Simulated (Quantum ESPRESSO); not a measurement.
Output of a Quantum ESPRESSO run (abridged):

```
     Message from routine setup:
     using ibrav=0 with symmetry is DISCOURAGED, use correct ibrav instead
     G-vector sticks info
     --------------------
     sticks:   dense  smooth     PW     G-vecs:    dense   smooth      PW
     Sum        1507     745    211                60139    21295    3389

     bravais-lattice index     =            0
     lattice parameter (alat)  =       8.2412  a.u.
     unit-cell volume          =     621.7673 (a.u.)^3
     number of atoms/cell      =            4
     number of atomic types    =            2
     number of electrons       =        50.00
     number of Kohn-Sham states=           30
     kinetic-energy cutoff     =      40.0000  Ry
     charge density cutoff     =     320.0000  Ry
     scf convergence threshold =      1.0E-10
     mixing beta               =       0.3000
     number of iterations used =            8  plain     mixing
     Exchange-correlation= SLA  PW   PSX  PSC
                           (   1   4  10   8   0   0   0)

     crystal axes: (cart. coord. in units of alat)
               a(1) = (   1.000000   0.000000   0.000000 )
               a(2) = (  -0.500000   0.866025   0.000000 )
               a(3) = (   0.000000   0.000000   1.282724 )

     reciprocal axes: (cart. coord. in units 2 pi/alat)
               b(1) = (  1.000000  0.577350 -0.000000 )
               b(2) = (  0.000000  1.154701  0.000000 )
               b(3) = (  0.000000 -0.000000  0.779591 )

     ./sn_pbesol_v1.4.uspp.F.UPF
     Pseudo is Ultrasoft + core correction, Zval = 14.0
     Using radial grid of  891 points,  6 beta functions with:
     Q(r) pseudized with  8 coefficients,  rinner =    1.350   1.350   1.350
                                                       1.350   1.350

     ./au_pbesol_v1.uspp.F.UPF
     Pseudo is Ultrasoft + core correction, Zval = 11.0
     Using radial grid of  985 points,  7 beta functions with:
     Q(r) pseudized with  6 coefficients,  rinner =    1.900   1.900   1.900
                                                       1.900   1.900   1.900
                                                       1.900

     atomic species   valence    mass     pseudopotential
     Sn               14.00   118.71000     Sn( 1.00)
     Au               11.00   196.96660     Au( 1.00)

     24 Sym. Ops., with inversion, found (12 have fractional translation)

   Cartesian axes

     site n.     atom                  positions (alat units)
         1        Sn     tau(   1) = (   0.5000000   0.2886751   0.9620433  )
         2        Sn     tau(   2) = (   0.0000000   0.5773503   0.3206811  )
         3        Au     tau(   3) = (   0.0000000   0.0000000   0.6413622  )
         4        Au     tau(   4) = (   0.0000000   0.0000000   0.0000000  )

     number of k points=    56  Gaussian smearing, width (Ry)=  0.0037
                       cart. coord. in units 2pi/alat
        k(    1) = (   0.0000000   0.0000000   0.0000000), wk =   0.0028571
        k(    2) = (   0.0000000   0.0000000   0.1113701), wk =   0.0057143
        k(    3) = (   0.0000000   0.0000000   0.2227402), wk =   0.0057143
   [... 53 lines left out ...]

     Dense  grid:    60139 G-vectors     FFT dimensions: (  48,  48,  64)

     Smooth grid:    21295 G-vectors     FFT dimensions: (  36,  36,  48)

     Initial potential from superposition of free atoms

     starting charge      47.9997, renormalised to      50.0000

     Self-consistent Calculation

     iteration #  1     ecut=    40.00 Ry     beta= 0.30
     Davidson diagonalization with overlap
     ethr =  1.00E-02,  avg # of iterations =  3.1

     total energy              =    -547.08502970 Ry
     estimated scf accuracy    <       2.30207979 Ry

     iteration #  2     ecut=    40.00 Ry     beta= 0.30
     Davidson diagonalization with overlap
     ethr =  4.60E-03,  avg # of iterations =  2.0

     total energy              =    -547.36223231 Ry
     estimated scf accuracy    <       0.20429019 Ry

     iteration #  3     ecut=    40.00 Ry     beta= 0.30
     Davidson diagonalization with overlap
     ethr =  4.09E-04,  avg # of iterations =  2.0

     total energy              =    -547.35677181 Ry
     estimated scf accuracy    <       0.04765686 Ry

   [... 11 blocks of this kind left out ...]

     iteration # 15     ecut=    40.00 Ry     beta= 0.30
     Davidson diagonalization with overlap
     ethr =  2.87E-12,  avg # of iterations =  3.0

     total energy              =    -547.37508814 Ry
     estimated scf accuracy    <          2.1E-10 Ry

     iteration # 16     ecut=    40.00 Ry     beta= 0.30
     Davidson diagonalization with overlap
     ethr =  4.11E-13,  avg # of iterations =  3.5

     End of self-consistent calculation

          k = 0.0000 0.0000 0.0000 (  2667 PWs)   bands (ev):

    -9.5330  -9.5330  -9.5126  -9.5126  -9.5070  -9.5070  -9.4983  -9.4831
    -9.4747  -9.4747   1.2034   5.4474   5.5402   5.9048   5.9048   5.9139
     6.7079   6.7079   7.3397   7.3397   8.2431   8.2431  11.0242  12.8825
    12.8825  14.8003  14.8380  15.2302  15.2302  16.0312

          k = 0.0000 0.0000 0.1114 (  2679 PWs)   bands (ev):

    -9.5321  -9.5321  -9.5136  -9.5136  -9.5054  -9.5054  -9.4975  -9.4838
    -9.4764  -9.4764   1.3126   4.6797   5.5723   5.9740   5.9740   6.6822
     6.7540   6.7540   7.2777   7.2777   8.1007   8.1007  10.9001  13.0856
    13.0856  14.4363  15.1018  15.1963  15.1963  16.0880

   [... 54 blocks of this kind left out ...]

     the Fermi energy is    12.0059 ev

!    total energy              =    -547.37508814 Ry
     estimated scf accuracy    <          5.4E-12 Ry
     smearing contrib. (-TS)   =      -0.00026925 Ry
     internal energy E=F+TS    =    -547.37481888 Ry

     The total energy is F=E-TS. E is the sum of the following terms:
     one-electron contribution =    -107.74736762 Ry
     hartree contribution      =      99.51847495 Ry
     xc contribution           =    -209.01706790 Ry
     ewald contribution        =    -330.12885831 Ry

     convergence has been achieved in  16 iterations

     Forces acting on atoms (cartesian axes, Ry/au):

     atom    1 type  1   force =    -0.00000000   -0.00000000   -0.00000000
   [... zero for the other atoms too ...]

     Total force =     0.000000     Total SCF correction =     0.000000

          total   stress  (Ry/bohr**3)                   (kbar)     P=      -20.86
  -0.00012764  -0.00000000   0.00000000          -18.78       -0.00        0.00
  -0.00000000  -0.00012764   0.00000000           -0.00      -18.78        0.00
   0.00000000   0.00000000  -0.00017011            0.00        0.00      -25.02

   JOB DONE.
```

Question: What input produced this log?

Answer: Other spellings and defaults could give the same log, and not every line can be read from it. The input that was run (DFT, PBEsol, plane waves, GBRV 1.5 ultrasoft (PBESOL) pseudopotentials):

```fortran
&control
   calculation = 'scf',
   prefix = 'scf',
   outdir = './out',
   pseudo_dir = './',
   tprnfor = .true.,
   tstress = .true.,
/
&system
   ibrav = 0,
   nat = 4,
   ntyp = 2,
   ecutwfc = 40,
   ecutrho = 320,
   occupations = 'smearing',
   smearing = 'gauss',
   degauss = 0.0036749,
/
&electrons
   conv_thr = 1.0d-10,
   mixing_beta = 0.3,
/
ATOMIC_SPECIES
Sn   118.7100  sn_pbesol_v1.4.uspp.F.UPF
Au   196.9666  au_pbesol_v1.uspp.F.UPF
CELL_PARAMETERS angstrom
   4.3610301347     0.0000000000     0.0000000000
  -2.1805150674     3.7767628833     0.0000000000
   0.0000000000     0.0000000000     5.5940000000
ATOMIC_POSITIONS alat
Sn    0.5000000000    0.2886751346    0.9620433408
Sn    0.0000000000    0.5773502692    0.3206811136
Au    0.0000000000    0.0000000000    0.6413622272
Au    0.0000000000    0.0000000000    0.0000000000
K_POINTS automatic
10 10 7  0 0 0
```

The starting cell comes from a database of computed structures (which also holds hypothetical and non-ambient phases and stackings), without a prior relaxation at this level.
